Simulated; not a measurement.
Consider a 16-atom cell of Pb(Se,Te) started in the rock salt structure, site fractions Se 0.125, Te 0.875, short-range order -0.14 in the first shell of the mixed sites (0 is random, a negative value favours unlike neighbours), space group Fm-3m at the end, an ordered arrangement that its symmetry holds. Its start:

```xyz
16
Lattice="0.0000 6.5261 6.5261 6.5261 0.0000 6.5261 6.5261 6.5261 0.0000" Properties=species:S:1:pos:R:3 pbc="T T T"
Pb    -0.1124     0.0000     0.0000
Pb     3.2630     3.3754     0.0000
Pb     3.2630     0.0000     3.3754
Pb     6.5261     3.2630     3.2630
Pb     0.0000     3.2630     3.2630
Pb     3.2630     6.5261     3.1506
Pb     3.2630     3.1506     6.5261
Pb     6.6385     6.5261     6.5261
Te     3.2630     3.2630     3.2630
Te     6.5261     6.5261     3.2630
Te     6.5261     3.2630     6.5261
Se     9.7891     6.5261     6.5261
Te     3.2630     6.5261     6.5261
Te     6.5261     9.7891     6.5261
Te     6.5261     6.5261     9.7891
Te     9.7891     9.7891     9.7891
```

The mixing enthalpy is taken against the end members in the rock salt type, relaxed in the same cell and mesh.

Level of theory: PBE (plane waves to 420 eV, PAW). No spin–orbit coupling; with elements this heavy it can move edges by tenths of an eV. Its k-point mesh 4×4×4, Fermi–Dirac width 0.01 eV.

| end member | weight | volume per atom (Å³) | PBE gap (eV) |
|---|---|---|---|
| PbSe | 0.125 | 30.12 | 0.44 |
| PbTe | 0.875 | 35.51 | 0.83 |

**Question.** Predict the alloy's volume, bond lengths, mixing enthalpy and gap.

**Answer.** 
- volume per atom = 34.77 Å³
- Pb–Te bonds = 3.275 Å on average, from 3.264 to 3.336 (42)
- Pb–Se bonds = 3.192 Å on average, from 3.192 to 3.192 (6)
- mixing enthalpy per site of the mixed sublattice = 14 meV
- departure of the mean lattice parameter from Vegard's line = under 0.15 %, inside the noise of the relaxations
- PBE gap over the mesh and listed points off it = 0.51 eV
